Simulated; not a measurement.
**MoSi2: uniaxial strain ε_xx = +1.50 %**

The reference is MoSi2 (space group I4/mmm, No. 139; a = 3.217 Å, c = 7.875 Å; relaxed with 0.1 eV smearing). Axes: x, y, z lie along a, b, c of the conventional cell.

The change: the cell is stretched by 1.50 % along x with no lateral relaxation; the atoms relax in the strained cell.

All numbers come from an electronic-structure code, PBE, PAW, cutoff 420 eV, no spin-orbit coupling. Γ-centred 25×25×25 mesh, Fermi–Dirac width 0.1 eV.

The volume per atom grows by 0.20 Å³, from 13.58 Å³ to 13.78 Å³ and the shortest interatomic distance drops by 0.0046 bohr, from 4.908 bohr to 4.904 bohr. The energy grows by 3.6 meV/atom and the pressure (mean of the normal stresses, compression positive) goes from zero to -2.8 GPa. The band gap stays zero and the stress (xx, yy, zz, yz, xz, xy; compression positive) amounts to (-5.6, -1.6, -1.3, 0.0, 0.0, 0.0) GPa.

Final structure:

```
CELL_PARAMETERS angstrom
     -1.63251     1.60839     3.93729
      1.63251    -1.60839     3.93729
      1.63251     1.60839    -3.93729
ATOMIC_POSITIONS crystal
  Si 0.66477 0.66477 0.00000
  Si 0.33523 0.33523 0.00000
  Mo 0.00000 0.00000 0.00000
```

Stability against distortions was not tested. All final runs are without spin polarisation.
